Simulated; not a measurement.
**Sn, element substitutions**

Consider Sn (space group I4_1/amd, No. 141; a = 5.947 Å, c = 3.212 Å).

Each row replaces one element on all its sites; cell and atoms are relaxed.

Level of theory: PBE (PAW; 420 eV plane waves; no spin-orbit coupling).

Candidates:
(a) Sn → Pb
(b) Sn → Ge
(c) Sn → Ga
(d) Sn → Si

Base values:

The lattice parameter a comes out as 594.7 pm.

**Question.** Order them by lattice parameter a, lowest first.

**Answer.** (d) Sn → Si (481.0 pm), (b) Sn → Ge (518.9 pm), (c) Sn → Ga (530.0 pm), (a) Sn → Pb (628.8 pm)

Swap products start from the parent's structure and symmetry; they can be hypothetical, and stability was not tested.
